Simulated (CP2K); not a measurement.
**A short convergence ladder for HgS (P3_221, 6 atoms in the cell)**

```yaml
crystal:
  lattice:
    - [4.44400, 0.00000, 0.00000]
    - [-2.22200, 3.84862, 0.00000]
    - [0.00000, 0.00000, 9.77483]
  atoms:
    - { symbol: Hg, position: [0.24155, 0.00000, 0.66667] }
    - { symbol: Hg, position: [0.00000, 0.24155, 0.33333] }
    - { symbol: Hg, position: [0.75845, 0.75845, 0.00000] }
    - { symbol: S, position: [0.54349, 0.00000, 0.16667] }
    - { symbol: S, position: [0.00000, 0.54349, 0.83333] }
    - { symbol: S, position: [0.45651, 0.45651, 0.50000] }
```

Base method: CP2K with LDA (Pade form), GPW, DZVP-MOLOPT-SR-GTH basis, GTH-PADE potentials (GTH_POTENTIALS).

Base settings: CUTOFF = 500 Ry; REL_CUTOFF = 40 Ry; KPOINTS/SCHEME = MONKHORST-PACK 3 3 1; XC_FUNCTIONAL = PADE; Hg/BASIS_SET = DZVP-MOLOPT-SR-GTH; Hg/POTENTIAL = GTH-PADE-q12; S/BASIS_SET = DZVP-MOLOPT-SR-GTH; S/POTENTIAL = GTH-PADE-q6; METHOD = GPW; EPS_DEFAULT = 1e-10.

Core times come from one kind of shared machine, to one figure; runs under 30 s give none.

**The size of the supercell around a displaced atom**

On HgS (P3_221, 6 atoms in the cell), and larger cells.

In this ladder: SMEAR/METHOD = FERMI_DIRAC; ELECTRONIC_TEMPERATURE = 580.23 K.

Steps: 1 x 1 x 1 supercell, one S atom moved by 0.02 angstrom along z; 2 x 1 x 1 supercell, one S atom moved by 0.02 angstrom along z; then 2 x 2 x 1. The k-meshes are 3 x 3 x 1, 2 x 3 x 1 and 2 x 2 x 1 in turn. Along a doubled axis the sampling thus becomes denser than in the single cell, so the small changes below mix the effects of cell size and mesh.

Only quantities that move along the ladder and can be compared are tabulated.

```tsv
atoms	largest change of a force by the displacement (eV/Å)	core time / last (rough)
6	0.1827	0.3
12	0.1805	0.6
24	0.1794	1
```

Smallest size that holds the largest change of a force by the displacement within 0.002 eV/Å: not settled: the last two steps still differ by 0.0011 eV/Å, over half the tolerance, so the ladder does not show it.

On the base run: the starting cell comes from a database of computed structures (which also holds hypothetical and non-ambient phases and stackings), without a prior relaxation at this level. Its lattice was rescaled by up to half a per cent. Values carry the incompleteness of an atom-centred basis. In the base run, with a pressure of about -4 GPa the cell is away from its equilibrium volume at this level.

Geometry of the run shown, against that cell: 2 x 2 x 1 supercell, one S atom moved by 0.02 angstrom along z.
